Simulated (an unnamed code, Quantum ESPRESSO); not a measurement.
An unnamed-code input for a self-consistent single point of LaSiNi4 (Cmmm, 6 atoms in the cell) (DFT, LDA (PW92), plane waves, PAW files made with PBE):

Unnamed-code input:
```yaml
# LaSiNi4
crystal:
  lattice:
    - [2.60688000, -4.11701500, 0.00000000]
    - [2.60688000, 4.11701500, 0.00000000]
    - [0.00000000, 0.00000000, 3.94953000]
  atoms:
    - { symbol: La, position_ang: [0.00000000, 0.00000000, 0.00000000] }
    - { symbol: Si, position_ang: [2.60688000, 0.00000000, 1.97476500] }
    - { symbol: Ni, position_ang: [2.60688000, 1.29727143, 0.00000000] }
    - { symbol: Ni, position_ang: [2.60688000, -1.29727143, 0.00000000] }
    - { symbol: Ni, position_ang: [1.30344000, -2.05850750, 1.97476500] }
    - { symbol: Ni, position_ang: [1.30344000, 2.05850750, 1.97476500] }
basis:
  ecutwfc: 420.0
kpoints:
  mp_grid: { grid: [6, 6, 7] }
hamiltonian:
  xc: lda
  pseudopotentials: { paw: { folder: ./paw }, kind: paw }
scf:
  occupations: { method: fermi_dirac, width: 0.1 }
output:
  forces: true
  eigenvalues: true
  stress: true
```

### Question
Translate this input to Quantum ESPRESSO.

### Answer
This is the input that was run; spellings and numerical settings could be chosen otherwise.

```fortran
&CONTROL
 calculation = 'scf',
 prefix = 'run',
 outdir = './tmp/',
 pseudo_dir = './',
 tprnfor = .true.,
 tstress = .true.,
/
&SYSTEM
 ibrav = 0,
 nat = 6,
 ntyp = 3,
 ecutwfc = 50,
 ecutrho = 400,
 occupations = 'smearing',
 smearing = 'fd',
 degauss = 0.0073499,
/
&ELECTRONS
 conv_thr = 1.0d-10,
/
ATOMIC_SPECIES
La   138.9055  la_lda_v1.uspp.F.UPF
Si    28.0850  si_lda_v1.uspp.F.UPF
Ni    58.6934  ni_lda_v1.4.uspp.F.UPF
ATOMIC_POSITIONS {crystal}
La    0.0000000000    0.0000000000    0.0000000000
Si    0.5000000000    0.5000000000    0.5000000000
Ni    0.3424500000    0.6575500000    0.0000000000
Ni    0.6575500000    0.3424500000    0.0000000000
Ni    0.5000000000    0.0000000000    0.5000000000
Ni    0.0000000000    0.5000000000    0.5000000000
K_POINTS {automatic}
6 6 7  0 0 0
CELL_PARAMETERS {angstrom}
   2.6068800000    -4.1170150000     0.0000000000
   2.6068800000     4.1170150000     0.0000000000
   0.0000000000     0.0000000000     3.9495300000
```

Basis settings and potentials, where a program has them, do not carry over. This input uses DFT, LDA (PZ), plane waves, GBRV 1.5 ultrasoft (LDA) pseudopotentials. LDA parametrisations can differ slightly between programs. Both were run: pressure -7.25 GPa in the unnamed code and -7.04 in Quantum ESPRESSO; largest force 0.009 eV/Å in the unnamed code and 0.012 in Quantum ESPRESSO. The unnamed code's pressure is the one without its finite-basis correction.

On Quantum ESPRESSO: the starting cell comes from a database of computed structures (which also holds hypothetical and non-ambient phases and stackings), without a prior relaxation at this level. Spin polarisation is off. With a pressure of about -7 GPa the cell is away from its equilibrium volume at this level.

On the unnamed code: the starting cell comes from a database of computed structures (which also holds hypothetical and non-ambient phases and stackings), without a prior relaxation at this level. Spin polarisation is off. With a pressure of about -7 GPa the cell is away from its equilibrium volume at this level.
